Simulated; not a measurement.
Levels about the gap of amorphous Nb$_{24}$O$_{60}$ (84 atoms in a cell of 1292 Å³, 4.10 g/cm³; zone centre alone, so wide bands show as single levels with stretches between that a denser mesh fills), at the geometry that PBE relaxed, where it gives 0.7 GPa on a denser mesh. The participation number counts the atoms over which a state spreads; weights are charges in smoothed Voronoi cells. The levels come from a single point, so bond lengths are those of that geometry. Method of the levels: PBE, scalar-relativistic without spin-orbit coupling. Sampling: the zone centre alone; Fermi-Dirac width 0.02 eV; no spin polarisation. At PBE the levels at the filled edge of the gap lie almost wholly on O and those at the empty edge mostly on Nb; each spreads over many atoms, and none sits on a single one.

Preparation: random packing, a CHGNet melt and quench, and a DFT relaxation. O atoms were pushed apart under 1.9 Å during the dynamics, to hinder bonds among them. The hot cell started wider than the set density and was brought back towards it in steps. It is the lowest in DFT energy of 4 quenches. It is a model cell: composition and starting density were chosen by hand, and all elements were melted together. No dispersion term was used. A short ab initio anneal came between quench and relaxation. Its density started from a set value of 4.10 and ended at 4.10 g/cm³. The simulated quench (nominally 84 K/ps over its main leg) is rapid and tends to freeze in more defects than a deposited or slowly cooled glass has. A cell of this size samples the disorder only roughly. The volume was held where the preparation left it and the shape relaxed, at a PBE pressure of 0.7 GPa. Stress components on the final sampling reach 0.8 GPa.

| E - E(highest filled), eV | filling | participation number | largest on | weight O | weight Nb |
|---|---|---|---|---|---|
| -0.29 | filled | 35.0 | O, 2 neighbours | 0.96 | 0.04 |
| -0.25 | filled | 33.5 | O, 2 neighbours | 0.96 | 0.04 |
| -0.19 | filled | 16.7 | O, 2 neighbours | 0.96 | 0.04 |
| -0.15 | filled | 24.5 | O, 2 neighbours | 0.96 | 0.04 |
| -0.08 | filled | 17.0 | O, 2 neighbours | 0.96 | 0.04 |
| -0.03 | filled | 15.5 | O, 2 neighbours | 0.95 | 0.05 |
| 0.00 | filled | 10.8 | O, 2 neighbours | 0.97 | 0.03 |
| 2.88 | empty | 14.4 | Nb, 6 neighbours | 0.31 | 0.69 |
| 2.91 | empty | 25.4 | Nb, 6 neighbours | 0.32 | 0.68 |
| 3.03 | empty | 32.4 | Nb, 6 neighbours | 0.30 | 0.70 |
| 3.13 | empty | 18.8 | Nb, 6 neighbours | 0.32 | 0.68 |
| 3.19 | empty | 25.4 | Nb, 7 neighbours | 0.32 | 0.68 |
| 3.22 | empty | 32.9 | Nb, 6 neighbours | 0.32 | 0.68 |
| 3.24 | empty | 27.9 | Nb, 7 neighbours | 0.33 | 0.67 |

Most localised among these is the filled level at +0.00 eV, on a O atom, which has 2 neighbours (Nb 1.94 Å, Nb 1.94 Å).
